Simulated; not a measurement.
For cubic perovskite CsPbI3 (cubic high-temperature phase), PBEsol (PAW) gives:

```
Property                                 Value
------------------------------  --------------
equilibrium lattice constant a         6.247 Å
bulk modulus                          17.4 GPa
cohesive energy                   2.74 eV/atom
band gap at the measured cell          1.26 eV
formation enthalpy              -0.971 eV/atom
```

What does HSE06 (plane waves, PAW) give for the same quantities?


- lattice constant a: 6.364 Å (grows by 1.9 %)
- bulk modulus: 15.8 GPa (drops by 9.2 %)
- cohesive energy: 2.51 eV/atom (falls by 0.23 eV/atom)
- band gap at the measured cell: 1.81 eV (increases by 0.55 eV)
- formation enthalpy: -1.114 eV/atom (moves by -0.143 eV/atom)

Changes are worked out from the printed values.

Unless a cell is named, each level is at its own relaxed cell (PBEsol 48.77, HSE06 51.55 Å³/atom).

Levels without +SOC leave out spin–orbit coupling, which shifts energies and cells of such heavy elements.

Spin–orbit coupling is included only where a level's name says +SOC; with heavier elements it mostly lowers gaps and can invert bands. Density-functional gaps are differences of (generalised) Kohn–Sham levels.

Caveats: the relaxation could not lower the start's symmetry, so the cell can be a saddle point above a distorted one (PBEsol, HSE06). The program's density-functional and Hartree–Fock values are scalar-relativistic unless marked +SOC, with PAW data made under PBE.
